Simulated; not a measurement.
Consider interstitial Li in Nb2O5 (C2/c), charge state +1. Level of theory: PBE, PAW (plane waves to 420 eV).

Settings: 112 host sites, the relaxed PBE lattice, the Γ point alone, smearing 0.01 eV, spin-restricted, no image-charge correction. Static, classical nuclei. The charge state is imposed; whether it is stable for some Fermi level was not computed. Sites that were not tried may lie lower.

One image of a converged migration path:

```
CELL_PARAMETERS angstrom
     12.87999     0.00000     0.07874
      0.00000     9.89126     0.00000
     -2.74261     0.00000    10.94680
ATOMIC_POSITIONS crystal
  Nb 0.35416 0.38708 0.12282
  Nb 0.35907 0.37080 0.62286
  Nb 0.35693 0.86084 0.11781
  Nb 0.35944 0.86889 0.62162
  Nb 0.13960 0.37909 0.37838
  Nb 0.14110 0.37624 0.87654
  Nb 0.13929 0.87963 0.37973
  Nb 0.13959 0.88008 0.87725
  Nb 0.13888 0.12066 0.12715
  Nb 0.13930 0.11946 0.62672
  Nb 0.13653 0.62349 0.13011
  Nb 0.13977 0.62013 0.62834
  Nb 0.35576 0.12794 0.37343
  Nb 0.35851 0.13027 0.86683
  Nb 0.35912 0.62984 0.37681
  Nb 0.35921 0.62908 0.86908
  O  0.20483 0.46901 0.06575
  O  0.20467 0.46586 0.56486
  O  0.20415 0.96827 0.06213
  O  0.20422 0.96585 0.56250
  O  0.29591 0.28287 0.43713
  O  0.29461 0.28107 0.93437
  O  0.29468 0.78437 0.43707
  O  0.29476 0.78273 0.93657
  O  0.29802 0.22111 0.18316
  O  0.29475 0.21513 0.68535
  O  0.29559 0.71531 0.18881
  O  0.29536 0.71527 0.68713
  O  0.20550 0.03305 0.31337
  O  0.20367 0.03205 0.81147
  O  0.20530 0.53322 0.31603
  O  0.20503 0.53160 0.81449
  O  0.99887 0.44380 0.37460
  O  0.00005 0.44304 0.87528
  O  0.99911 0.94432 0.37452
  O  0.99887 0.94414 0.87424
  O  0.99859 0.05542 0.12406
  O  0.99867 0.05445 0.62352
  O  0.99790 0.55414 0.12489
  O  0.99921 0.55459 0.62474
  O  0.11163 0.22539 0.49252
  O  0.11088 0.22706 0.99358
  O  0.11160 0.72563 0.49349
  O  0.11147 0.72745 0.99556
  O  0.38895 0.02129 0.00234
  O  0.38885 0.02178 0.50595
  O  0.38926 0.52778 0.00804
  O  0.38879 0.52595 0.51177
  O  0.39140 0.47868 0.26317
  O  0.38875 0.47342 0.75927
  O  0.38701 0.98174 0.24521
  O  0.38830 0.97589 0.75465
  O  0.11285 0.27345 0.24369
  O  0.11057 0.27304 0.74150
  O  0.11132 0.77378 0.24426
  O  0.11167 0.77210 0.74425
  Nb 0.85709 0.12180 0.12259
  Nb 0.85786 0.12076 0.62265
  Nb 0.85584 0.61990 0.12326
  Nb 0.85815 0.62045 0.62313
  Nb 0.64049 0.12762 0.37770
  Nb 0.64166 0.12774 0.87607
  Nb 0.64004 0.62819 0.37746
  Nb 0.64152 0.62694 0.87705
  Nb 0.63684 0.36961 0.12728
  Nb 0.64078 0.37042 0.62710
  Nb 0.64112 0.87126 0.12693
  Nb 0.64118 0.87047 0.62684
  Nb 0.85734 0.37827 0.37264
  Nb 0.85931 0.37821 0.87264
  Nb 0.85739 0.87715 0.37297
  Nb 0.85810 0.87720 0.87318
  O  0.70293 0.21628 0.06520
  O  0.70387 0.21510 0.56360
  O  0.70444 0.71547 0.06439
  O  0.70482 0.71536 0.56430
  O  0.79354 0.03252 0.43468
  O  0.79363 0.03291 0.93537
  O  0.79420 0.53328 0.43564
  O  0.79390 0.53273 0.93547
  O  0.79278 0.46531 0.18563
  O  0.79466 0.46535 0.68600
  O  0.79327 0.96606 0.18543
  O  0.79412 0.96560 0.68513
  O  0.70321 0.28283 0.31429
  O  0.70452 0.28260 0.81368
  O  0.70421 0.78335 0.31466
  O  0.70435 0.78235 0.81435
  O  0.49807 0.19088 0.37152
  O  0.49987 0.19426 0.87414
  O  0.49988 0.69535 0.37719
  O  0.49945 0.69377 0.87428
  O  0.49406 0.30191 0.12387
  O  0.49951 0.30489 0.62447
  O  0.49972 0.80280 0.12534
  O  0.49996 0.80393 0.62502
  O  0.61131 0.47466 0.49220
  O  0.60982 0.47450 0.99308
  O  0.61091 0.97371 0.49131
  O  0.61065 0.97411 0.99166
  O  0.88690 0.27413 0.00788
  O  0.88694 0.27411 0.50758
  O  0.88764 0.77403 0.00825
  O  0.88809 0.77448 0.50844
  O  0.88723 0.22463 0.25802
  O  0.88785 0.22427 0.75793
  O  0.88724 0.72424 0.25812
  O  0.88775 0.72428 0.75832
  O  0.60767 0.02621 0.23930
  O  0.61098 0.02404 0.74114
  O  0.60976 0.52340 0.24235
  O  0.61110 0.52358 0.74202
  Li 0.42136 0.12614 0.14273
```
Cell charge +1.

Task: Which atoms (counted from 1) feel the largest forces?

Result: 
```json
[
 {"atom": "113", "element": "Li", "Fx": "0.65", "Fy": "0.04", "Fz (eV/Å)": "0.39"},
 {"atom": "45", "element": "O", "Fx": "-0.06", "Fy": "0.08", "Fz (eV/Å)": "0.09"},
 {"atom": "25", "element": "O", "Fx": "0.08", "Fy": "-0.08", "Fz (eV/Å)": "-0.06"},
 {"atom": "22", "element": "O", "Fx": "-0.01", "Fy": "0.06", "Fz (eV/Å)": "-0.07"},
 {"atom": "19", "element": "O", "Fx": "-0.03", "Fy": "-0.06", "Fz (eV/Å)": "-0.01"},
 {"atom": "9", "element": "Nb", "Fx": "0.06", "Fy": "0.00", "Fz (eV/Å)": "-0.03"},
 {"atom": "51", "element": "O", "Fx": "0.00", "Fy": "-0.05", "Fz (eV/Å)": "0.05"},
 {"atom": "14", "element": "Nb", "Fx": "-0.05", "Fy": "0.03", "Fz (eV/Å)": "0.03"}
]
```
